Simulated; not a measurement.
```yaml
crystal:
  lattice:
    - [0.00000, 3.27885, 3.27885]
    - [3.27885, 0.00000, 3.27885]
    - [3.27885, 3.27885, 0.00000]
  atoms:
    - { symbol: Cd, position: [0.00000, 0.00000, 0.00000] }
    - { symbol: Te, position: [0.25000, 0.25000, 0.25000] }
```

Levels: band masses from r2SCAN with spin-orbit coupling, rigid bands run with an electronic-structure code; dielectric response from LDA.

Problem. Estimate the Fröhlich constants and the polar-limited mobilities at 300 K.

Solution. electrons: mass 0.094 mₑ, α = 0.185, about 2400 cm²/(V·s) by the iterated Boltzmann equation for weak coupling; holes: mass 0.57 mₑ, α = 0.46, about 160 cm²/(V·s) by the iterated Boltzmann equation for weak coupling (ε∞ 9.3, static ε 11.9, LO 21 meV).

Model: isotropic Fröhlich coupling of one parabolic band to one effective longitudinal optical (LO) phonon, from the dielectric constants and phonon modes at the zone centre, chosen so that α equals the sum over the polar modes. Acoustic, nonpolar, intervalley and impurity scattering are left out, and they lower the mobility further; with several valleys or bands the averaged mass is a rough stand-in. Semilocal functionals tend to overestimate ε∞, which makes α low and the mobility high.
